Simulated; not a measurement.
Structure of amorphous alumina (Al28O42) (periodic cell):

```xyz
70
Lattice="9.1307 -0.1439 -0.0187 -0.1439 9.2426 -0.0197 -0.0187 -0.0197 8.8570" Properties=species:S:1:pos:R:3 pbc="T T T"
Al     7.0990     7.9520     5.4679
Al     2.1856     0.4271     4.3333
Al     0.8565     5.0474     1.2557
Al     7.3731     6.1915     2.3652
Al     7.7955     6.7687     8.1462
Al     5.1612     7.3347     0.7004
Al     8.7325     2.4200     8.4150
Al     6.8012     3.4981     1.2774
Al     2.2660     0.9784     0.7746
Al     4.8993     2.4116     8.3256
Al     4.7763     6.5891     4.1244
Al     8.4680     1.6658     5.3853
Al     3.9276     4.6332     1.7473
Al     8.7325     4.3879     6.1472
Al     8.8558     1.6620     2.3571
Al     6.7362     0.0733     2.7248
Al     0.4896     8.9891     7.0559
Al     0.6651     8.0910     2.1871
Al     2.1210     2.2630     6.6704
Al     1.3114     6.9320     5.1596
Al     6.7279     0.3508     8.1487
Al     4.1686     3.7444     5.6334
Al     2.0813     7.2761     8.5720
Al     1.4636     3.8889     3.9611
Al     6.2358     3.5995     4.1052
Al     3.6831     7.8483     6.3662
Al     5.2625     0.7048     5.3034
Al     4.1899     1.7152     2.5722
O      7.2002     0.4561     4.8748
O      6.8557     2.2387     8.7354
O      5.0932     0.4202     3.3717
O      8.5870     3.8875     0.7713
O      4.4599     6.3490     2.2072
O      0.2588     2.6120     3.8041
O      1.9691     0.9024     7.8489
O      1.4394     8.0946     3.7836
O      5.1725     4.0195     0.5094
O      0.6584     1.8516     0.8941
O      0.9934     0.9996     5.5739
O      6.9841     4.5548     2.7785
O      3.9413     1.6457     0.7913
O      6.8104     7.9814     7.3378
O      8.3693     0.9016     7.3369
O      2.1174     4.4015     2.3986
O      7.9090     5.3364     7.2499
O      0.5791     3.2666     7.0572
O      5.2596     4.9988     4.9119
O      5.3511     0.9399     7.2118
O      2.0694     5.6147     0.1697
O      2.0732     8.4537     1.1377
O      0.0138     6.4219     2.1189
O      8.5982    -0.1181     2.4514
O      3.4854     0.2678     5.5165
O      7.6178     3.2695     5.3491
O      1.8965     7.6805     6.7851
O      4.5966     3.4035     2.8936
O      5.2527     7.8845     5.4226
O      0.1478     7.8274     8.5319
O      3.9627     7.4308     8.1968
O      0.6887     5.2397     4.9138
O      2.5676     3.2039     5.1027
O      6.0274     8.9259     0.9495
O      2.4766     1.2813     2.8225
O      6.7531     6.4427     0.7179
O      8.8240     7.6223     5.7136
O      6.6743     7.3323     3.5443
O      3.6673     3.1537     7.2528
O      7.0822     2.0027     2.4596
O      3.1759     6.5805     5.0273
O      5.2444     2.4620     5.0850
```

Level of theory: PBE, scalar-relativistic without spin-orbit coupling (plane waves to 420 eV, PAW).

The cell was made by melting and quenching with the CHGNet potential and then relaxed with DFT. O atoms were pushed apart under 1.9 Å during the dynamics, to hinder bonds among them. The hot cell started wider than the set density and was brought back towards it in steps. It is the lowest in DFT energy of 8 quenches. It is a model cell: composition and starting density were chosen by hand, and all elements were melted together. No dispersion term was used. Its density started from a set value of 3.17 and ended at 3.17 g/cm³. The simulated quench (nominally 140 K/ps over its main leg) is rapid and tends to freeze in more defects than a deposited or slowly cooled glass has. Values belong to this one cell and scatter from quench to quench. The volume was held where the preparation left it and the shape relaxed, at a PBE pressure of 1.0 GPa. Stress components on the final sampling reach 1.0 GPa.

Cut-offs for bonds: Al-Al 2.66 Å, Al-O 2.30 Å, O-O 1.58 Å. Two cations that share two anions don't count as bonded, nor two that share one unless they lie closer than Al-Al 2.59 Å.

Task: Give the coordination numbers, mean bond lengths and angles.

Result: 
The mean coordination of Al by anions is 4.68 (12 with 4, 13 with 5, 3 with 6), the mean coordination of O is 3.12 (2 with 2, 33 with 3, 7 with 4) and the mean Al-O bond is 1.860 Å (spread 0.096 Å, 131 counted). The bond angle at Al is mean 107.0°, spread 24.3° and the bond angle at O comes out as mean 115.2°, spread 16.2°.

Task: List the pairs of like atoms that count as bonded by the rules above.

Result: There are none by these rules.

Task: What Bader charges do the atoms carry, from a run on the zone centre alone?

Result: Means (range): Al +2.53 e (+2.51 to +2.55), O -1.69 e (-1.72 to -1.65).
```csv
atom,charge (e)
Al1,+2.53
Al2,+2.52
Al3,+2.52
Al4,+2.53
Al5,+2.53
Al6,+2.52
Al7,+2.53
Al8,+2.54
Al9,+2.54
Al10,+2.54
Al11,+2.52
Al12,+2.53
Al13,+2.51
Al14,+2.52
Al15,+2.52
Al16,+2.54
Al17,+2.54
Al18,+2.53
Al19,+2.54
Al20,+2.55
Al21,+2.53
Al22,+2.52
Al23,+2.53
Al24,+2.53
Al25,+2.55
Al26,+2.54
Al27,+2.55
Al28,+2.52
O29,-1.70
O30,-1.70
O31,-1.68
O32,-1.68
O33,-1.68
O34,-1.69
O35,-1.67
O36,-1.69
O37,-1.66
O38,-1.70
O39,-1.71
O40,-1.70
O41,-1.69
O42,-1.69
O43,-1.70
O44,-1.70
O45,-1.66
O46,-1.70
O47,-1.68
O48,-1.67
O49,-1.65
O50,-1.69
O51,-1.70
O52,-1.69
O53,-1.68
O54,-1.68
O55,-1.72
O56,-1.68
O57,-1.70
O58,-1.69
O59,-1.68
O60,-1.70
O61,-1.70
O62,-1.68
O63,-1.69
O64,-1.70
O65,-1.67
O66,-1.69
O67,-1.68
O68,-1.69
O69,-1.67
O70,-1.69
```
